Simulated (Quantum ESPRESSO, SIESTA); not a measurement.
A SIESTA input for a self-consistent single point of Rb2ZnF4 (P1, 7 atoms in the cell) (DFT, LDA PW92+U, numerical atomic orbitals TZP, PseudoDojo LDA standard norm-conserving potentials (rewritten from UPF to PSML)):

```
# files in the folder: Rb.psml Zn.psml F.psml (PseudoDojo LDA standard)
SystemName  Rb2ZnF4
SystemLabel rb2znf4

NumberOfAtoms                7
NumberOfSpecies              3
%block ChemicalSpeciesLabel
  1 37 Rb
  2 30 Zn
  3 9 F
%endblock ChemicalSpeciesLabel
LatticeConstant              1.0 Ang
%block LatticeVectors
    -2.061405000    2.061405000    6.841270000
     2.061405000   -2.061405000    6.841270000
     2.061405000    2.061405000   -6.841270000
%endblock LatticeVectors
AtomicCoordinatesFormat      Ang
%block AtomicCoordinatesAndAtomicSpecies
     0.031308619   -0.038803888    4.828992525  1
    -0.007517944   -0.019721462    8.867332634  1
    -0.011960272   -0.000333948   -0.026051556  2
     0.001807852    0.025076992    2.027868730  3
    -0.018319706    0.005019521   11.649827651  3
    -0.005291627    2.081592339    0.017438397  3
     2.071380139    0.008569261   -0.000321540  3
%endblock AtomicCoordinatesAndAtomicSpecies

XC.functional                LDA
XC.authors                   PW92
PAO.BasisSize                TZP
PAO.EnergyShift              0.01 Ry
MeshCutoff                   300 Ry
%block kgrid.MonkhorstPack
    3   0   0  0.0
    0   3   0  0.0
    0   0   4  0.0
%endblock kgrid.MonkhorstPack
OccupationFunction           FD
ElectronicTemperature        10 K
DFTU.ProjectorGenerationMethod 2
DFTU.CutoffNorm              0.9
DFTU.FirstIteration          true
%block DFTU.proj
  Zn 1
  n=3 2
  3.00 0.00
  0.00 0.00
%endblock DFTU.proj

MaxSCFIterations             150
SCF.Mixer.Method             Pulay
SCF.Mixer.Weight             0.2
SCF.Mixer.History            8
SCF.DM.Tolerance             1.0E-05
Diag.ParallelOverK           true
WriteForces                  true
```

Question: Write the same calculation as an input for Quantum ESPRESSO.

Answer: One input that does it (others would too):

```fortran
&CONTROL
    calculation = 'scf',
    prefix = 'scf',
    outdir = './tmp/',
    pseudo_dir = './',
    tprnfor = .true.,
    tstress = .true.,
/
&SYSTEM
    ibrav = 0,
    nat = 7,
    ntyp = 3,
    ecutwfc = 50,
    ecutrho = 250,
    occupations = 'fixed',
    nbnd = 37,
/
&ELECTRONS
    conv_thr = 1.0d-10,
/
ATOMIC_SPECIES
Rb    85.4678  rb_lda_v1.uspp.F.UPF
Zn    65.3800  zn_lda_v1.uspp.F.UPF
F     18.9984  f_lda_v1.4.uspp.F.UPF
CELL_PARAMETERS {angstrom}
  -2.0614050000     2.0614050000     6.8412700000
   2.0614050000    -2.0614050000     6.8412700000
   2.0614050000     2.0614050000    -6.8412700000
ATOMIC_POSITIONS {crystal}
Rb    0.3435190000    0.3605250000   -0.0018180000
Rb    0.6432930000    0.6462530000   -0.0066070000
Zn   -0.0019850000   -0.0048050000   -0.0029820000
F     0.1542910000    0.1486470000    0.0065210000
F     0.8526550000    0.8469940000   -0.0032260000
F     0.5061710000   -0.0000090000    0.5036130000
F     0.0020550000    0.5023960000    0.5044980000
K_POINTS {automatic}
3 3 4  0 0 0
HUBBARD {atomic}
U Zn-3d 3
```

Basis settings and potentials, where a program has them, do not carry over. This input uses DFT, LDA (PZ)+U, plane waves, GBRV 1.5 ultrasoft (LDA) pseudopotentials. LDA parametrisations can differ slightly between programs.

The starting cell comes from a database of computed structures (which also holds hypothetical and non-ambient phases and stackings), without a prior relaxation at this level. Its atoms were displaced at random from the sites of space group no. 139.
